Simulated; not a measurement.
# Computed paths: interstitial Li in wurtzite ZnO, charge state +1

Defect: interstitial Li in wurtzite ZnO, charge state +1. Computed with PBE, PAW (plane waves to 420 eV).

Settings: 72 host sites, the relaxed PBE lattice, one k-point at (0.125, 0.250, 0.250), smearing 0.01 eV, spin-restricted, no image-charge correction. No zero-point or tunnelling terms. The charge state is imposed; whether it is stable for some Fermi level was not computed. Sites that were not tried may lie lower.

Barriers: single points on a 2×2×2 k-point mesh shifted by half a step along c at the bands' geometries.

```tsv
Route	Start site over the lowest site run (eV)	Hop (Å)	Forward barrier (eV)	Backward barrier (eV)	Neighbours at the start	Neighbours at the saddle	Saddle order	Forward, on the band's own sampling (eV)
one Li atom jumps by itself	0.00	2.64	0.66	0.66	2 O at 1.93, O at 1.93; Zn at 2.44, Zn at 2.45, 3 Zn at 2.46, Zn at 2.47 Å	3 O at 1.89; 3 Zn at 2.19 Å	not checked, on a symmetry element	0.66
several atoms move together, Li the farthest	0.00	1.91	0.66	0.03	2 O at 1.93, O at 1.93; Zn at 2.44, Zn at 2.45, 3 Zn at 2.46, Zn at 2.47 Å	O at 1.77, O at 1.85, O at 1.86; Zn at 2.10 Å	not checked	0.66
```

Paths come from CI-NEB runs.  A band can be held on a symmetry element, so unchecked saddle points there may be too high. A further band (several atoms move together, Li the farthest, 3.08 Å) gave 0.66 eV forward on its own sampling, 0.66 eV above the lowest site run, but the program raised a warning about an end point of the band, so it is not taken as a result.
